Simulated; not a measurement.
Adsorption energy and surface dipole of Cl on the 1x1 (101) surface of anatase TiO2 (cut with top plane O), one in a 1x1 cell, started at the site 'over Ti at depth 0.9 Å', worked from the runs' numbers; total energies count from the potentials' own zero.

Host crystal: anatase TiO2, with a band gap (PBE, scalar-relativistic without spin-orbit coupling).

The numbers are results of PBE (plane waves to 420 eV, PAW), not measurements.

Model: 19-atom slab, 9.4 Å thick at the start under the adsorbate (thin: gaps and levels are the slab's own), 6x4x1 mesh, Fermi-Dirac 0.01 eV, dipole correction, 7 atoms held, the rest relaxed; held to the part of the start's symmetry that mesh and held atoms allow; spin-polarised, ending with about 1.0 μB a cell; orders that need a larger cell were not tried, no spin-orbit, no U, no dispersion correction. At the end it is bonded to Ti. In PBE it is, or lies within 0.03 eV of, the lowest of the starts that converged.

```csv
quantity,value
slab with the adsorbate,-22909.953 eV
"clean slab, same cell and mesh",-21831.434 eV
"reference, ½ Cl2(g)",-1079.444 eV
area of the cell,19.79 Å²
change of the step from the bottom to the top vacuum level,0.518 eV
```

**Question.** What is the adsorption energy against this reference?

**Answer.** E(slab + adsorbate) − E(slab) − E(reference) = 0.93 eV, so in this state the adsorbate is less stable than in the reference, at a coverage of 5.05 a nm².

**Question.** What dipole does adsorption add to the slab along the outward normal (Helmholtz relation, ε₀ = 0.005526 e/(V·Å))?

**Answer.** p = −ε₀·A·ΔV = -0.057 e·Å = -0.27 D; its negative end points to the vacuum, which raises the vacuum level.
